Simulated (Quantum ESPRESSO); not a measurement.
Input and output of a self-consistent single point for Al3H (Fm-3m, 8 atoms in the cell) (Quantum ESPRESSO).

Method: PBEsol, GBRV 1.5 ultrasoft (PBESOL) pseudopotentials (plane waves; Quantum ESPRESSO).

The change in words: 1 x 1 x 2 supercell, mesh divided and rounded up; K_POINTS: automatic 9 9 9 0 0 0 → automatic 9 9 5 0 0 0. Reference geometry:
```
Al3H
1.0
   -3.05886     0.00000     3.05886
    0.00000     3.05886     3.05886
   -3.05886     3.05886     0.00000
Al H
3 1
Direct
  0.75000   0.75000   0.75000
  0.25000   0.25000   0.25000
  0.50000   0.50000   0.50000
  0.00000   0.00000   0.00000
```

Reference input (self-consistent single point, DFT, PBEsol, plane waves, GBRV 1.5 ultrasoft (PBESOL) pseudopotentials): ecutwfc = 40 Ry; ecutrho = 200 Ry; occupations = smearing; smearing = mp; degauss = 0.0147 Ry; potentials = {Al: al_pbesol_v1.uspp.F.UPF, H: h_pbesol_v1.4.uspp.F.UPF}; K_POINTS = automatic 9 9 9 0 0 0; conv_thr = 1e-10 Ry. This run's input differs from it in these lines:

```diff
@@ -9,5 +9,4 @@
 &SYSTEM
- ibrav = 2,
- celldm(1) = 11.56082665,
- nat = 4,
+ ibrav = 0,
+ nat = 8,
  ntyp = 2,
@@ -26,8 +25,16 @@
 ATOMIC_POSITIONS {bohr}
-Al   -8.67061998    8.67061998    8.67061998
-Al   -2.89020666    2.89020666    2.89020666
-Al   -5.78041332    5.78041332    5.78041332
+Al    8.67061998    8.67061998    8.67061998
+Al   14.45103331   14.45103331    8.67061998
+Al    2.89020666    2.89020666    2.89020666
+Al    8.67061998    8.67061998    2.89020666
+Al    5.78041332    5.78041332    5.78041332
+Al   11.56082665   11.56082665    5.78041332
 H     0.00000000    0.00000000    0.00000000
+H     5.78041332    5.78041332    0.00000000
 K_POINTS {automatic}
-9 9 9  0 0 0
+9 9 5  0 0 0
+CELL_PARAMETERS {angstrom}
+   0.00000000     3.05886300     3.05886300
+   3.05886300     0.00000000     3.05886300
+   6.11772600     6.11772600     0.00000000
```

Output, abridged:

```
     Self-consistent Calculation

     iteration #  1     ecut=    40.00 Ry     beta= 0.70

     Threshold (ethr) on eigenvalues was too large:
     Diagonalizing with lowered threshold

     total energy              =     -42.03355928 Ry
     estimated scf accuracy    <       0.07927772 Ry

     iteration #  2     ecut=    40.00 Ry     beta= 0.70

     total energy              =     -42.04587341 Ry
     estimated scf accuracy    <       0.02853979 Ry

     iteration #  3     ecut=    40.00 Ry     beta= 0.70

     total energy              =     -42.05186360 Ry
     estimated scf accuracy    <       0.00137639 Ry

   [... 5 blocks of this kind left out ...]

     iteration #  9     ecut=    40.00 Ry     beta= 0.70

     total energy              =     -42.05211035 Ry
     estimated scf accuracy    <          2.2E-09 Ry

     iteration # 10     ecut=    40.00 Ry     beta= 0.70
     End of self-consistent calculation

     Number of k-points >= 100: set verbosity='high' to print the bands.

     the Fermi energy is     6.1712 ev

!    total energy              =     -42.05211035 Ry
     estimated scf accuracy    <          2.5E-11 Ry
     smearing contrib. (-TS)   =      -0.00010510 Ry
     internal energy E=F+TS    =     -42.05200525 Ry

     convergence has been achieved in  10 iterations

     Forces acting on atoms (cartesian axes, Ry/au):

     atom    1 type  1   force =     0.00007085    0.00007085   -0.00007085
     atom    2 type  1   force =     0.00007215    0.00007215   -0.00007215
     atom    3 type  1   force =    -0.00007215   -0.00007215    0.00007215
     atom    4 type  1   force =    -0.00007085   -0.00007085    0.00007085
   [... lines left out ...]

     Total force =     0.000248     Total SCF correction =     0.000003

          total   stress  (Ry/bohr**3)                   (kbar)     P=        1.47
   0.00000996  -0.00001110   0.00001110            1.47       -1.63        1.63
  -0.00001110   0.00000996   0.00001110           -1.63        1.47        1.63
   0.00001110   0.00001110   0.00000996            1.63        1.63        1.47

   JOB DONE.
```

The run converged in 10 iterations. Against the reference run the free energy goes up by 3.0 meV/atom, the pressure moves little (0.12 to 0.15 GPa) and the largest force moves little (0.000 to 0.003 eV/Å). Both cells describe the same crystal, so these differences are no physical effect: they come from the k-mesh, as 9 9 5 in the doubled cell doesn't sample the same points as 9 9 9 in the primitive one. The small forces and shear stresses, which are zero by symmetry in the cubic crystal, have the same origin.

The starting cell comes from a database of computed structures (which also holds hypothetical and non-ambient phases and stackings), without a prior relaxation at this level. Its lattice was rescaled by a random factor within 2.5 % of one.

Cost on one core of a shared machine: roughly 90 s.
